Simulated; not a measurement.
An input (PBE/PAW, scalar-relativistic without spin-orbit coupling):

Input:
```yaml
crystal:
  lattice:
    - [0, 2.7705513946, 2.7867143378]
    - [2.7867143378, 0, 2.7867143378]
    - [2.7867143378, 2.7705513946, 0]
  atoms:
    - { symbol: O, position: [0, 0, 0] }
    - { symbol: Ba, position: [0.5, 0.5, 0.5] }
basis: { ecutwfc: 420, ecutrho_ratio: 4, xc_grid: 2, fft_grid_basis: typed }
kpoints: { mp_grid: { grid: [10, 10, 10] } }
hamiltonian:
  xc: pbe
  dispersion: none
  pseudopotentials: { kind: paw }
scf: { occupations: { method: fermi_dirac, width: 0.05 }, convergence: { dr2_threshold: 0.0000000002 } }
relax: { f_tol: 0.005, max_steps: 50 }
output: { forces: true, stress: true }
checkpoint: { write: state.ck, write_every: 1000 }
```

### Question
Which symmetry and how many k-points will the program report, and about how many plane waves at Γ?

### Answer
Space group I4/mmm (ITA 139) with 16 operations, k-points 102 of 1000, and 869 plane waves at Γ.

### Question
And the final pressure?

### Answer
0.42 GPa (compression positive).

The cells carry an imposed strain or load. Whether these cells are dynamically stable was not tested. The cell was made from BaO in the rock salt structure (space group Fm-3m, No. 225) by this change: uniaxial strain ε_yy = −0.58 %.
